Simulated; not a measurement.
Given:

Host crystal: rock-salt TiN, a metal or without a clear band gap (PBE).

End structure of Si on the 1x1 (111) surface of rock-salt TiN (cut with top plane N), one in a 2x2 cell, started at the site 'bridge N (span 1.7 Å)':

```xyz
29
Lattice="6.0060 0.0000 0.0000 -3.0030 5.2014 0.0000 0.0000 0.0000 26.5000" Properties=species:S:1:pos:R:3 pbc="T T T"
N      1.5015     0.8669     9.8077
N      0.0000     3.4676     9.8077
N      4.5045     0.8669     9.8077
N      3.0030     3.4676     9.8077
Ti     0.0000     1.7338    10.5797
Ti    -1.5015     4.3345    10.5797
Ti     3.0030     1.7338    10.5797
Ti     1.5015     4.3345    10.5797
N      0.0000     0.0000    12.1140
N     -1.5015     2.6007    12.1140
N      3.0030     0.0000    12.1140
N      1.5015     2.6007    12.1140
Ti     1.5015     0.8764    13.2507
Ti     0.0092     3.4612    13.2522
Ti     4.5045     0.8662    13.2164
Ti     2.9939     3.4612    13.2522
N      0.0311     1.7512    14.4920
N     -1.5015     4.3340    14.4266
N      2.9719     1.7512    14.4920
N      1.5015     4.2982    14.4925
Ti    -0.0543     0.0314    15.7417
Ti    -1.5015     2.5380    15.7425
Ti     3.0573     0.0314    15.7417
Ti     1.5015     2.6004    16.0365
N      1.5015     0.7362    16.8800
N     -0.1134     3.5320    16.8795
N      4.5045     0.8663    16.6427
N      3.1164     3.5320    16.8795
Si     1.5015    -0.8671    17.8021
```

Set-up: 29 atoms, 6.9 Å thick at the start under the adsorbate (thin: gaps and levels are the slab's own); mesh 5x5x1; 0.1 eV smearing; dipole correction on; 12 atoms held, the rest relaxed; symmetry of the start imposed; no spin, no spin-orbit, no U, no dispersion correction. At the end it is bonded to 3 N + 3 Ti. In PBE it is, or lies within 0.03 eV of, the lowest of the starts that converged.

Task: What is the computed work function of the top face (PBE)?

Result: 5.23 eV

Task: Estimate the change of the step from the bottom to the top vacuum level, against the clean slab that PBE returns for this input.

Result: -1.50 eV
